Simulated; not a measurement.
A zone-centre phonon calculation of MoIr3 (P6_3/mmc, 8 atoms in the cell) with the program.

Level of theory: LDA (PW92), PAW files made with PBE (plane waves).

```
CELL_PARAMETERS angstrom
      5.50902     0.00000     0.00000
     -2.75451     4.77095     0.00000
      0.00000     0.00000     4.39795
ATOMIC_POSITIONS crystal
  Mo 0.33333 0.66667 0.25000
  Mo 0.66667 0.33333 0.75000
  Ir 0.83368 0.66735 0.25000
  Ir 0.16633 0.33265 0.75000
  Ir 0.16633 0.83368 0.75000
  Ir 0.83368 0.16633 0.25000
  Ir 0.33265 0.16633 0.25000
  Ir 0.66735 0.83368 0.75000
```

Reference input (self-consistent single point, DFT, PBEsol, plane waves, PAW files made with PBE): kpoints.mp_grid.grid = 5 5 6; hamiltonian.xc = pbesol; hamiltonian.pseudopotentials = {kind: paw} (the program's default PAW files); scf.occupations.method = fermi_dirac; scf.occupations.width = 0.136 eV. This run's input differs from it in these lines:

Input:
```diff
@@ -17,3 +17,3 @@
 hamiltonian:
-  xc: pbesol
+  xc: lda
   pseudopotentials: { paw: { folder: ./paw }, kind: paw }
@@ -21,6 +21,4 @@
   occupations: { method: fermi_dirac, width: 0.136 eV }
-output:
-  forces: true
-  eigenvalues: true
-  stress: true
+phonons:
+  method: dfpt
```

The program printed (abridged):

```
SCF iter   1: F=—  HF=-79680.812309 eV  |F-HF|=—  |Δ(HF+E_count)|=         —  Δρ=1.10e-1  dr2=2.62e1  ethr=3.10e-3  ⟨swp⟩=5.1  Hψ=9243  notcnv=0  defer=6
all-band conjugate gradients solve this SCF's bands
preconditioner: auto → Kerker (q_TF=auto, 2.782 Å⁻¹)
SCF iter   2: F=—  HF=-79677.473203 eV  |F-HF|=—  |Δ(HF+E_count)|=    3.34e0  Δρ=6.48e-2  dr2=9.21e0  ethr=3.10e-3  ⟨swp⟩=2.6  Hψ=4704  notcnv=0  defer=14
   [... lines left out ...]
SCF iter   8: F=—  HF=-79675.989882 eV  |F-HF|=—  |Δ(HF+E_count)|=   6.52e-6  Δρ=7.99e-6  dr2=1.24e-7  ethr=1.42e-8  ⟨swp⟩=1.4  Hψ=2983  notcnv=0  defer=10
SCF iter   9: F=—  HF=-79675.989881 eV  |F-HF|=—  |Δ(HF+E_count)|=   1.20e-6  Δρ=2.41e-6  dr2=1.07e-8  ethr=9.52e-11  ⟨swp⟩=2.1  Hψ=4102  notcnv=0  defer=10
SCF iter  10: F=—  HF=-79675.989881 eV  |F-HF|=—  |Δ(HF+E_count)|=   1.53e-9  Δρ=2.53e-7  dr2=1.12e-10  ethr=8.20e-12  ⟨swp⟩=2.1  Hψ=3627  notcnv=0  defer=10
SCF iter  11: F=-79675.989881 eV  HF=-79675.989881 eV  |F-HF|=0.00e0  |Δ(HF+E_count)|=  4.37e-11  Δρ=6.57e-8  dr2=6.73e-12  ethr=1.00e-12  ⟨swp⟩=7.1  Hψ=11606  notcnv=0
SCF 1 converged in 11 iterations: F = -79675.989881 eV  dr2 = 6.73e-12
DFPT response loops at Γ: preconditioner auto → Kerker (q_TF=auto, 2.782 Å⁻¹) (partly filled bands, converged f_vac=0.000) …
Free energy (F): -79675.989881 eV
Internal energy: -79675.666088 eV  (E = F + TS)
E sigma→0 (E₀):  -79675.827984 eV
Entropy (-TS):   -0.323793 eV (-40.474 meV/atom)
Fermi energy:    24.378738 eV
--- Phonons (Γ-DFPT): 5 representative perturbations + reference, on 36 of 150 k-points (Σ response iterations 18) ---
  k mesh reduced under 4 symmetry operations, with k and −k counted as one. Each operation leaves every solved displacement unchanged or reverses it
  ASR residual: 2.271e-3 → 0.000e0 eV/Å²; symmetrization residual: 9.564e-5 eV/Å²
  ASR residual per site (eV/Å²): 2.27e-3 2.27e-3 1.16e-3 1.16e-3 1.15e-3 1.15e-3 1.15e-3 1.15e-3
  Γ frequencies (cm⁻¹): 0.00 0.00 0.00 100.02 117.96 117.96 133.06 133.06 152.47 152.47 155.73 155.73 160.18 160.18 162.48 163.59 170.67 175.58 180.38 195.15 195.15 196.81 196.81 208.71
  non-analytic LO–TO correction: not included (Born effective charges unavailable; polar crystals: no LO–TO splitting at Γ)
```

The run converged in 11 iterations. 

Summary of the result:
| Quantity | Result |
|---|---|
| Free energy E − TS (on the zero of these files) | -79675.9899 eV |
| Fermi level (on the code's own zero) | 24.38 eV |
| Zone-centre frequencies (cm⁻¹; negative means imaginary) | 0, 0, 0, 100, 118, 118, 133, 133, 152, 152, 156, 156, 160, 160, 162, 164, 171, 176, 180, 195, 195, 197, 197, 209 |

The starting cell comes from a database of computed structures (which also holds hypothetical and non-ambient phases and stackings), without a prior relaxation at this level. Spin polarisation is off.

Cost on one core of a shared machine: roughly 2 min.
